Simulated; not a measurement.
The Bader charge of Ti in a series of structures.

Cell A: BaTiO3 (cubic perovskite, Pm-3m), 5 atoms in the cell; spin state with PBE: run without spin, k-point mesh 8×8×8 on the run's own vectors.
BaTiO3 has the cubic space group Pm-3m (No. 221), the cubic perovskite structure, Pearson symbol cP5. Lattice parameters: a = 4.019 Å, b = 4.019 Å, c = 4.019 Å, α = 90.00°, β = 90.00°, γ = 90.00°. Ba on 1b sees 12 O at 2.842 Å (cuboctahedral). Ti on 1a sees 6 O at 2.010 Å (octahedral). O on 3d sees 2 Ti at 2.010 Å and 4 Ba at 2.842 Å (octahedral). (Neighbours: up to the widest gap in distance over summed covalent radii, below 1.35, at either atom; cation-cation and far metal-metal contacts left out.)

Cell B: BaTiO3 (P4mm), 5 atoms in the cell; spin state with PBE: run without spin, k-point mesh 8×8×8 on the run's own vectors.
```
BaTiO3
1.0
    3.98455     0.00000     0.00000
    0.00000     3.98455     0.00000
    0.00000     0.00000     4.20545
Ba Ti O
1 1 3
Cartesian
  1.99227   1.99227   2.48734
  0.00000   0.00000   0.45777
  0.00000   1.99227   0.25266
  1.99227   0.00000   0.25266
  0.00000   0.00000   2.26895
```

All numbers come from an electronic-structure code, plane waves with PAW, its PAW set soft_1, cutoff 420 eV. The structures are at rest with PBE. Neutral cells; Fermi-Dirac smearing of at most 0.05 eV in the solids, energies taken to zero width. No structure search was made; lower ones may exist. The runs are scalar-relativistic, without spin-orbit coupling. A dispersion term ran beside these levels; it doesn't touch the electrons. Electrons of density maxima off the nuclei are shared among the atoms. Mean over the atoms, with the range where they differ; positive means electrons lost.

Problem. Predict the Bader charge of Ti (e) of each cell with PBE.

Solution. 
| system | PBE |
|---|---|
| A | 2.22 |
| B | 2.19 |

With PBE the value differs by no more than 0.03 e between the cells.
